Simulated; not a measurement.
Consider a periodic stack without vacuum, tetragonal BaTiO3 (1 1 0) on alpha quartz (1 1 0) (film strained to the substrate, faces as cut): substrate slab Si18O36, film Ba6Ti6O22, surface cells [[0, 1], [-1, 0]] and [[2, 0], [0, 1]], film strained by -2.3 and +3.5 %, faces Si/OSi and O/O as cut (like faces can put a slab off its formula). Its start:

```
CELL_PARAMETERS angstrom
      8.69685     0.00000     0.05744
      0.00000     5.50951    -0.03778
     -2.72645    -2.93350    25.51264
ATOMIC_POSITIONS crystal
  Si 0.71147 0.35563 0.07265
  Si 0.94865 0.95884 0.02382
  Si 0.20629 0.71455 0.08270
  O  0.81971 0.13075 0.05162
  O  0.37085 0.85810 0.08795
  O  0.18363 0.51040 0.03190
  O  0.55586 0.23049 0.08748
  O  0.07595 0.92469 0.07333
  O  0.67851 0.53812 0.02669
  Si 0.25207 0.42491 0.18181
  Si 0.48017 0.05849 0.12483
  Si 0.75043 0.73609 0.17323
  O  0.38899 0.24060 0.16552
  O  0.89683 0.92222 0.18571
  O  0.78573 0.52399 0.12633
  O  0.10923 0.25831 0.19329
  O  0.60276 0.90401 0.15921
  O  0.19237 0.59832 0.13757
  Si 0.77707 0.47845 0.27732
  Si 0.00818 0.10270 0.22692
  Si 0.27049 0.80629 0.28157
  O  0.91740 0.29433 0.26545
  O  0.40379 0.01666 0.28977
  O  0.31439 0.59477 0.23615
  O  0.63417 0.31572 0.29047
  O  0.10914 0.93342 0.26443
  O  0.72292 0.61451 0.22631
  Si 0.31046 0.54018 0.38402
  Si 0.53379 0.17895 0.32794
  Si 0.79454 0.86382 0.37827
  O  0.45995 0.38355 0.36819
  O  0.92896 0.07280 0.39048
  O  0.83411 0.67272 0.32820
  O  0.17324 0.35007 0.39076
  O  0.63362 0.99714 0.36248
  O  0.25232 0.69631 0.33623
  Si 0.83553 0.59001 0.47956
  Si 0.06289 0.23058 0.42856
  Si 0.31920 0.93067 0.48362
  O  0.99399 0.45279 0.46595
  O  0.44932 0.14873 0.49029
  O  0.36181 0.71836 0.43746
  O  0.71206 0.38122 0.48898
  O  0.15500 0.04517 0.46399
  O  0.77148 0.72408 0.42871
  Si 0.37491 0.65632 0.58563
  Si 0.58836 0.29899 0.52717
  Si 0.83945 0.00094 0.57841
  O  0.53310 0.54775 0.56021
  O  0.95995 0.23724 0.57943
  O  0.86879 0.79233 0.53037
  O  0.22619 0.45618 0.57919
  O  0.66388 0.11120 0.56782
  O  0.30415 0.82128 0.53791
  Ba 0.14334 0.18951 0.67067
  Ba 0.62818 0.19143 0.68331
  Ti 0.87132 0.69915 0.69462
  Ti 0.37063 0.71171 0.69969
  O  0.66821 0.70312 0.69813
  O  0.16436 0.70744 0.69699
  O  0.86831 0.90348 0.63511
  O  0.39507 0.87819 0.63528
  O  0.88360 0.41282 0.64609
  O  0.39548 0.43893 0.63818
  Ba 0.15901 0.77405 0.80461
  Ba 0.65956 0.76886 0.80358
  Ti 0.90704 0.26893 0.80177
  Ti 0.40104 0.27293 0.80479
  O  0.70225 0.26722 0.80316
  O  0.19726 0.27640 0.80533
  O  0.91980 0.51242 0.75452
  O  0.42181 0.48412 0.74793
  O  0.92566 0.00405 0.74773
  O  0.41991 0.99614 0.74630
  Ba 0.19880 0.34623 0.93383
  Ba 0.70441 0.34355 0.92560
  Ti 0.93156 0.83649 0.90959
  Ti 0.42968 0.83674 0.91216
  O  0.72546 0.84247 0.90837
  O  0.22355 0.82876 0.91214
  O  0.95295 0.04638 0.86018
  O  0.44805 0.03966 0.85490
  O  0.95555 0.53774 0.86837
  O  0.45759 0.54333 0.85849
  O  0.90802 0.68433 0.99037
  O  0.47461 0.61168 0.96464
  O  0.99558 0.08431 0.97315
  O  0.47997 0.10090 0.96242
```

The start was prepared with a machine-learned potential, and the result is one local minimum, with the in-plane cell held and forces under 0.04 eV/Å; the film can end far from its bulk form.

These are PBE (plane waves to 420 eV, PAW) values and carry that method's errors. Scalar-relativistic, without spin–orbit coupling; the runs are not spin-polarised; PBE gaps are too small against experiment. Its k-point mesh 3×4×1, Fermi–Dirac width 0.05 eV.

Task: Predict the relaxed interface.

Result: interface area: 47.9 Å²
period: 25.57 Å
gaps between the outermost planes at the two interfaces: 1.05 and 1.15 Å
Ba–Si contacts across the interfaces within 1.22 times the sum of covalent radii: 6, mean 3.72 Å
O–Si contacts across the interfaces within 1.22 times the sum of covalent radii: 4, mean 1.63 Å
Ba–O contacts across the interfaces within 1.22 times the sum of covalent radii: 4, mean 2.75 Å
Si–Ti contacts across the interfaces within 1.22 times the sum of covalent radii: 2, mean 2.98 Å
two interfaces: unlike, so that offsets are their mean
